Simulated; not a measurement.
## A computed series for K2Se: response to strain

The parent structure is K₂Se in the anti-fluorite structure (space group Fm-3m, No. 225; a = 7.6097 Å). Axes: x, y, z lie along the cube axes.

Strains are applied to the cell and any free atomic positions relax; under biaxial strain the out-of-plane vector relaxes too.

Computed with PBEsol (PAW; 420 eV plane waves; no spin-orbit coupling).

Notes on the quantities. energy relative to the base: free energy F.

```json
[
 {"biaxial strain, plane normal [001], relaxed out of plane (%)": "-3", "energy relative to the base (meV/atom)": "7.3"},
 {"biaxial strain, plane normal [001], relaxed out of plane (%)": "-2.5", "energy relative to the base (meV/atom)": "5.1"},
 {"biaxial strain, plane normal [001], relaxed out of plane (%)": "-2", "energy relative to the base (meV/atom)": "3.2"},
 {"biaxial strain, plane normal [001], relaxed out of plane (%)": "-1.5", "energy relative to the base (meV/atom)": "1.8"},
 {"biaxial strain, plane normal [001], relaxed out of plane (%)": "-1", "energy relative to the base (meV/atom)": "0.8"},
 {"biaxial strain, plane normal [001], relaxed out of plane (%)": "-0.5", "energy relative to the base (meV/atom)": "?"},
 {"biaxial strain, plane normal [001], relaxed out of plane (%)": "0", "energy relative to the base (meV/atom)": "0.0"}
]
```

Problem. Fit ΔE = Aε² + Bε³ (ε in %) to the rows shown and predict the withheld row.

Solution. Least squares on the printed values gives A = 0.794 and B = -0.0064 meV/atom (largest residual 0.0 meV/atom); this predicts 0.2 meV/atom, and the run gives 0.2 meV/atom, in agreement.

Stability against distortions was not tested.
